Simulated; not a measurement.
A bare Pd wire along [111], 13 atoms a period, off equilibrium:

```yaml
crystal:
  lattice:
    - [16.00000, 0.00000, 0.00000]
    - [0.00000, 17.00000, 0.00000]
    - [0.00000, 0.00000, 6.82428]
  atoms:
    - { symbol: Pd, position: [0.34920, 0.41806, 0.00000] }
    - { symbol: Pd, position: [0.34920, 0.58194, 0.00000] }
    - { symbol: Pd, position: [0.39947, 0.50000, 0.33333] }
    - { symbol: Pd, position: [0.44973, 0.41806, 0.66667] }
    - { symbol: Pd, position: [0.44973, 0.58194, 0.66667] }
    - { symbol: Pd, position: [0.50000, 0.33612, 0.00000] }
    - { symbol: Pd, position: [0.50000, 0.50000, 0.00000] }
    - { symbol: Pd, position: [0.50000, 0.66388, 0.00000] }
    - { symbol: Pd, position: [0.55027, 0.41806, 0.33333] }
    - { symbol: Pd, position: [0.55027, 0.58194, 0.33333] }
    - { symbol: Pd, position: [0.60053, 0.50000, 0.66667] }
    - { symbol: Pd, position: [0.65080, 0.41806, 0.00000] }
    - { symbol: Pd, position: [0.65080, 0.58194, 0.00000] }
```

All values below come from PBE (plane waves to 420 eV, PAW). Mesh 1×1×10. No spin polarisation, so a magnetic state wasn't tested. Periodic along z alone, with about 11 Å of vacuum beside it. An idealised model, cut from the bulk lattice. Fermi–Dirac width 0.05 eV.

**Question.** What forces act on the atoms (eV/Å, in the order given)?

**Answer.** 
| atom | Fx | Fy | Fz |
|---|---|---|---|
| Pd1 | 0.834 | 0.481 | 0.000 |
| Pd2 | 0.834 | -0.481 | 0.000 |
| Pd3 | 0.421 | 0.000 | -0.042 |
| Pd4 | 0.211 | 0.365 | 0.042 |
| Pd5 | 0.211 | -0.365 | 0.042 |
| Pd6 | 0.000 | 0.962 | 0.000 |
| Pd7 | 0.000 | 0.000 | 0.000 |
| Pd8 | 0.000 | -0.962 | 0.000 |
| Pd9 | -0.211 | 0.365 | -0.042 |
| Pd10 | -0.211 | -0.365 | -0.042 |
| Pd11 | -0.421 | 0.000 | 0.042 |
| Pd12 | -0.834 | 0.481 | 0.000 |
| Pd13 | -0.834 | -0.481 | 0.000 |
